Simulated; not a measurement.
Time series of an NVE run of CoSi2 (fluorite type), cell Co32Si64, with the crystal as the starting point [in the run: it stayed crystalline; density 4.83 g/cm³, volume +3 % from the start crystal's]. Level of theory: PBE (plane waves, PAW). Free energies are counted from the first row's. On the run's last frame a denser k-mesh moved the forces by 0.036 eV/Å rms, the static pressure by -0.03 GPa and the free energy by 3 meV/atom, which is about how far such values are converged.

| t (fs) | F − F0 (eV) | E_kin (eV) | P (GPa) |
|---|---|---|---|
| 0.0 | 0.000 | 9.376 | -0.05 |
| 128.0 | 0.198 | 9.179 | 0.13 |
| 256.0 | -0.904 | 10.279 | -0.33 |
| 384.0 | 0.311 | 9.068 | -0.01 |
| 512.0 | -0.688 | 10.064 | -0.13 |
| 640.0 | -0.044 | 9.422 | -0.10 |
| 768.0 | -0.174 | 9.550 | -0.43 |
| 896.0 | -0.469 | 9.848 | -0.09 |
| 1024.0 | 0.135 | 9.243 | 0.13 |
| 1152.0 | -1.655 | 11.027 | -0.59 |
| 1280.0 | 0.365 | 9.014 | 0.07 |
| 1408.0 | 0.479 | 8.902 | 0.01 |
| 1536.0 | -0.198 | 9.575 | -0.17 |
| 1664.0 | -0.566 | 9.942 | -0.24 |
| 1792.0 | -0.730 | 10.107 | -0.28 |
| 1920.0 | -0.007 | 9.385 | -0.09 |
| 2048.0 | 0.938 | 8.441 | 0.20 |
| 2176.0 | -0.281 | 9.656 | -0.20 |
| 2304.0 | -0.729 | 10.106 | -0.39 |
| 2432.0 | -0.625 | 10.004 | -0.16 |
| 2560.0 | -1.099 | 10.472 | -0.33 |
| 2688.0 | 0.170 | 9.210 | -0.11 |
| 2816.0 | -0.366 | 9.743 | 0.05 |
| 2944.0 | -0.649 | 10.025 | -0.17 |
| 3072.0 | -0.593 | 9.969 | -0.28 |
| 3200.0 | 0.487 | 8.893 | 0.13 |
| 3328.0 | -0.514 | 9.892 | -0.14 |
| 3456.0 | -0.606 | 9.981 | -0.02 |
| 3584.0 | -0.673 | 10.050 | -0.15 |
| 3712.0 | -0.636 | 10.012 | -0.23 |
| 3840.0 | -0.843 | 10.218 | -0.08 |
| 3968.0 | -0.587 | 9.962 | -0.23 |
| 4096.0 | 0.888 | 8.494 | 0.25 |
| 4224.0 | -0.529 | 9.908 | -0.14 |
| 4352.0 | -0.502 | 9.880 | -0.03 |
| 4480.0 | -0.100 | 9.477 | -0.08 |
| 4608.0 | -0.930 | 10.304 | 0.02 |
| 4736.0 | 0.421 | 8.958 | 0.16 |
| 4864.0 | -0.176 | 9.553 | -0.14 |
| 4992.0 | -0.332 | 9.708 | -0.18 |
| 5120.0 | -1.646 | 11.017 | -0.55 |
| 5248.0 | 0.167 | 9.212 | 0.17 |
| 5376.0 | -0.795 | 10.171 | -0.19 |
| 5504.0 | -0.388 | 9.766 | -0.03 |
| 5632.0 | -0.913 | 10.288 | -0.19 |
| 5760.0 | 0.209 | 9.169 | 0.12 |
| 5888.0 | -1.296 | 10.669 | -0.41 |
| 6016.0 | 0.489 | 8.892 | 0.07 |
| 6144.0 | -0.902 | 10.277 | -0.19 |
| 6272.0 | 1.088 | 8.293 | 0.25 |
| 6400.0 | 0.078 | 9.298 | 0.04 |
| 6528.0 | -0.274 | 9.652 | -0.06 |

Q: Estimate the mean temperature and pressure of the run and judge its energy conservation.

A: With 3N − 3 = 285 degrees of freedom, T = 2⟨E_kin⟩/((3N − 3)k_B) = 790 K over all steps; mean pressure -0.11 ± 0.02 GPa; F + E_kin drifts by 0.00 meV/atom per ps, negligible against the kinetic energy.
